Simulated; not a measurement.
```
CELL_PARAMETERS angstrom
      0.01557     2.25645     2.25645
      2.25645     0.01557     2.25645
      2.25645     2.25645     0.01557
ATOMIC_POSITIONS crystal
  B  0.00033 0.00033 0.00033
  P  0.24967 0.24967 0.24967
```

Calculation: PBE with spin-orbit coupling, rigid bands (plane waves, PAW). Condition of this run: biaxial stress in (111) of 4 GPa (compression positive) (the target of the relaxation). How the cell was made: cell and atoms relaxed with PBEsol, then loaded as said.

Question: What conductivity effective mass do dilute electrons have at 300 K, taken from the conductivity averaged over directions?

Answer: 0.34 mₑ.

Question: What conductivity effective mass do dilute holes have at 300 K, from the same average over directions?

Answer: 0.40 mₑ.

Question: And the band gap?

Answer: 1.15 eV at this level; semilocal functionals usually fall short of the measured gap.

Rigid bands, one relaxation time for all states, no polarons. Geometry: cell and atoms relaxed with PBEsol.
